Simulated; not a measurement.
Input and output of a relaxation of the atoms for HgSe (R3m, 2 atoms in the cell).

Computed with PBE (plane waves, PAW).

The change in words: one atom moved by 0.15 angstrom; relax: default → atoms; relax.f_tol: default → 0.005 eV/Å. Reference geometry:
```
HgSe
1.0
    0.00000     3.04912     3.04912
    3.04912     0.00000     3.04912
    3.04912     3.04912     0.00000
Hg Se
1 1
Direct
  0.00000   0.00000   0.00000
  0.25000   0.25000   0.25000
```

Reference input (self-consistent single point, DFT, PBE, plane waves, default PAW files): basis.ecutwfc = 30.9 Ry; kpoints.mp_grid.grid = 7 7 7; hamiltonian.xc = pbe; hamiltonian.pseudopotentials = {kind: paw} (the program's default PAW files); scf.occupations.method = fermi_dirac; scf.occupations.width = 0.0015 Ry. This run's input differs from it in these lines:

```diff
@@ -7,3 +7,3 @@
   atoms:
-    - { symbol: Hg, position: [0.000000, 0.000000, 0.000000] }
+    - { symbol: Hg, position: [0.014201, 0.014201, 0.014201] }
     - { symbol: Se, position: [0.250000, 0.250000, 0.250000] }
@@ -22,2 +22,4 @@
     width: 0.0015 Ry
+relax:
+  f_tol: 0.005
 output:
```

Output, abridged:

```
   [... SCF lines of the steps left out ...]
relax step   1: F+E_penalty+E_count = -19282.84724727 eV  Δ(F+E_penalty+E_count) = +0.000e0 eV  max|allowed force component| = 4.807e-1 eV/Å  Δτ_max = 0.0000 Å  (6 SCF iters, dr2 threshold 6.25e-7 eV, accepted)
relax step   2: F+E_penalty+E_count = -19282.89829566 eV  Δ(F+E_penalty+E_count) = -5.105e-2 eV  max|allowed force component| = 1.020e-1 eV/Å  Δτ_max = 0.0536 Å  (5 SCF iters, dr2 threshold 1.44e-5 eV, accepted)
relax step   3: F+E_penalty+E_count = -19282.90194675 eV  Δ(F+E_penalty+E_count) = -3.651e-3 eV  max|allowed force component| = 2.535e-3 eV/Å  Δτ_max = 0.0208 Å  (5 SCF iters, dr2 threshold 6.50e-7 eV, accepted)
relax step   4: F+E_penalty+E_count = -19282.90194690 eV  Δ(F+E_penalty+E_count) = -1.478e-7 eV  max|allowed force component| = 2.622e-3 eV/Å  Δτ_max = 0.0000 Å  (3 SCF iters, accepted)
the relaxation is at rest under the 6 symmetry operations that the run kept from its start: a minimum is not shown …
Stability not checked: this state was not tested for a lower state beside it, because too few of the mixer's solves of this state at the end of the SCF gave a …
Free energy (F): -19282.901947 eV
Internal energy: -19282.901719 eV  (E = F + TS)
E sigma→0 (E₀):  -19282.901833 eV
Entropy (-TS):   -0.000228 eV (-0.114 meV/atom)
Fermi energy:    8.748221 eV
--- Forces (eV/Å), atoms counted from 1 ---
  atom   1  Hg    -0.00263984    -0.00263984    -0.00263984
   [... lines left out ...]
--- Relaxed structure (4 steps of the walk, 4 accepted, 0 SCFs on fresh bases) ---
  F+E_penalty+E_count = -19282.90194690 eV   max|allowed force component| = 2.622e-3 eV/Å
  atoms:
    - { symbol: Hg, position: [0.0071589671101297495, 0.0071589671101297495, 0.0071589671101297495] }
    - { symbol: Se, position: [0.25704203288987026, 0.25704203288987026, 0.25704203288987026] }
```

The run converged.  The full log also holds: “iter 5 did not close the SCF: its close was put off for the readings that it lacked (scf_convergence_deferred on its scf_iter line)”.

Summary of the result:
```
Property                                                 Result
-----------------------------------------------  --------------
Free energy E − TS (on the zero of these files)  -19282.9019 eV
Fermi level (on the code's own zero)                    8.75 eV
Pressure                                               4.10 GPa
Largest force (vector length)                        0.005 eV/Å
Relaxation steps                                              4
```

The starting cell has typed, rounded lattice constants, without a prior relaxation at this level. Its lattice was rescaled by up to half a per cent. For this run, on top of that: one atom moved by 0.15 angstrom. The relaxation keeps the symmetry of its start, so its end need not be a minimum. The program's pressure includes its estimate of the finite-basis (Pulay) stress. The run gives no clean gap (levels at the Fermi energy touch, overlap or are partly filled at this smearing), which alone does not show that the compound is a metal.

Keys are those of the program.
